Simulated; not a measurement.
**TlCl: energy against strain**

TlCl (CsCl type, Pm-3m, 29.661 Å³/atom at rest, cube axes along x, y and z) under a strain ε along a cube axis (axis z), the other axes held. PBE in a plane-wave DFT program (PAW, default set), 420 eV, 9×9×9 Γ-centred mesh, Fermi-Dirac smearing 0.05 eV; ions are relaxed within the symmetry of each cell.

Here s stands for strain and y for E less E0.

```csv
strain (%),E less E0 (meV/atom)
-1.50,0.84
-1.00,0.37
-0.50,0.09
0.00,0.00
0.50,0.09
1.00,0.37
1.50,0.83
3.00,?
```

Fit y of the 7 rows that show it with a parabola. Least squares gives y = -0.002 - 0.0021·s + 0.3719·s². Residuals (row less fit): 0.002, -0.002, -0.002, 0.002, 0.000, 0.002, -0.002; standard error 0.002 (degrees of freedom: 4). Twice the quadratic coefficient over the volume, 2 × 0.3719 meV × 10⁴ × 0.1602 / 29.661 Å³, is the elastic constant C11 = 40 ± 0.1 GPa.

### Question
Predict the withheld y at s = 3.00 from the fit, and compare with the calculation.

### Answer
y = -0.002 - 0.0021 × 3.0 + 0.3719 × 3.0² = 3.339 meV/atom. The calculation gives 3.22 meV/atom, 0.119 meV/atom below the prediction (3.7 % of the range of y in the table). The row lies outside the fitted rows, so this is an extrapolation. The fitted rows scatter only by rounding.

One order more, fitted to all 13 runs of the series, follows each within 0.01, so the miss is the next term of a smooth law. The primitive cell can neither tilt nor turn polar against its symmetry, as such crystals can under strain. Rows are the converged runs of the series near zero and its far end; series whose fitted rows scatter by over a few per cent of the range, as at a crossing or softening among them, aren't shown in this form. Most that stay on the fit to the last digits aren't either.
